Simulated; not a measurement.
System: CdSiP2 (model structure, started from the chalcopyrite type, I-42d, No. 122, 8 atoms in the cell). Method: PBEsol (PAW).

Run with plane-wave cutoff 520 eV, 10×10×10 k mesh, Fermi–Dirac smearing 0.01 eV, scalar-relativistic PAW data made under PBE.

Cell (relaxed at this level):

CdP2Si is modelled in the tetragonal space group I-42d (No. 122), the chalcopyrite structure, Pearson symbol tI16. Lattice parameters: a = 5.644 Å, b = 5.644 Å, c = 10.500 Å, α = 90.00°, β = 90.00°, γ = 90.00°. Cd on 4a is coordinated by 4 P at 2.538 Å (tetrahedral). Si on 4b is surrounded by 4 P at 2.255 Å (tetrahedral). P on 8d is coordinated by 2 Si at 2.255 Å and 2 Cd at 2.538 Å (tetrahedral). (Neighbours: up to the widest gap in distance over summed covalent radii, below 1.35, at either atom; cation-cation and far metal-metal contacts left out.)
(The calculation used a cell of 8 atoms; values per cell refer to that cell.)

Problem. Give the computed band gap.

Solution. 
* **band gap**: 1.24 eV

Note: the relaxation could raise the start's symmetry but not lower it, so the cell can be a saddle point.

Spin–orbit coupling is not included.

The computed numbers hold no vibrational or temperature effects.

The result took around 90 core-seconds (rough).

A model structure was made by putting elements into a prototype or built by hand; it is no filed structure, need not be a known phase, and can be a saddle point held by its symmetry.

The program is a first-principles code.
